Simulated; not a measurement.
Cell of Ni, three planes-slab on fcc Ir, six planes-slab (a run towards one local minimum of the spacing) (facing atoms over hollows or bridges; layers strained to one cell; started ferromagnetic), atoms relaxed in a fixed cell:

```xyz
9
Lattice="2.6939 0.0000 0.0000 -1.3469 2.3329 0.0000 0.0000 0.0000 35.3540" Properties=species:S:1:pos:R:3 pbc="T T T"
Ir     0.0000     1.5553     9.1159
Ir     1.3469     0.7776    11.3109
Ir     0.0000     0.0000    13.5263
Ir     0.0000     1.5553    15.7609
Ir     1.3469     0.7776    17.9876
Ir     0.0000     0.0000    20.2022
Ni     1.3469     0.7776    22.2665
Ni     0.0000     0.0000    24.1704
Ni     0.0000     1.5553    26.0356
```
Starting moments (μB, in the order of the record's atoms Ir Ir Ir Ir Ir Ir Ni Ni Ni): 0.0 0.0 0.0 0.0 0.0 0.0 0.7 0.7 0.7.

All values below come from PBE+D3(BJ) (plane waves to 420 eV, PAW). Scalar-relativistic, without spin–orbit coupling; the geometry lies near a switch of the D3 term's coordination numbers. Its k-point mesh 18×18×1, Fermi–Dirac width 0.05 eV. A dipole correction is on.

Q: Give the plane-averaged electrostatic potential energy of an electron along the normal (the smooth PAW potential), about its mean over the cell, from 5 Å under the lowest atom to 5 Å over the highest.

A: (z (Å), V (eV)): (4.125, 9.82); (4.419, 9.82); (4.714, 9.82); (5.008, 9.82); (5.303, 9.82); (5.598, 9.82); (5.892, 9.81); (6.187, 9.80); (6.482, 9.76); (6.776, 9.68); (7.071, 9.51); (7.365, 9.12); (7.807, 7.45); (8.102, 4.43); (8.397, -3.08); (8.691, -13.16); (8.986, -19.80); (9.280, -19.47); (9.575, -12.47); (9.870, -2.90); (10.164, 2.09); (10.459, -0.69); (10.754, -9.74); (11.048, -18.22); (11.343, -21.09); (11.637, -16.72); (11.932, -7.56); (12.227, 0.55); (12.521, 1.70); (12.816, -4.56); (13.110, -14.17); (13.405, -20.39); (13.700, -19.73); (13.994, -12.57); (14.436, 0.57); (14.731, 2.05); (15.025, -3.73); (15.320, -13.39); (15.615, -20.11); (15.909, -20.08); (16.204, -13.33); (16.499, -3.68); (16.793, 2.01); (17.088, 0.34); (17.382, -8.05); (17.677, -17.06); (17.972, -21.07); (18.266, -17.81); (18.561, -9.15); (18.855, -0.34); (19.150, 2.05); (19.445, -3.05); (19.739, -12.64); (20.034, -19.70); (20.329, -20.18); (20.623, -13.78); (21.065, 0.07); (21.360, 3.00); (21.654, -1.47); (21.949, -9.07); (22.244, -12.75); (22.538, -9.97); (22.833, -2.49); (23.127, 3.24); (23.422, 1.77); (23.717, -5.52); (24.011, -11.73); (24.306, -12.03); (24.600, -6.24); (24.895, 1.18); (25.190, 2.98); (25.484, -2.75); (25.779, -10.10); (26.074, -12.67); (26.368, -8.52); (26.663, -0.50); (26.957, 5.32); (27.252, 7.34); (27.694, 8.51); (27.989, 8.80); (28.283, 8.95); (28.578, 9.01); (28.872, 9.04); (29.167, 9.06); (29.462, 9.07); (29.756, 9.07); (30.051, 9.07); (30.346, 9.07); (30.640, 9.07); (30.935, 9.07)
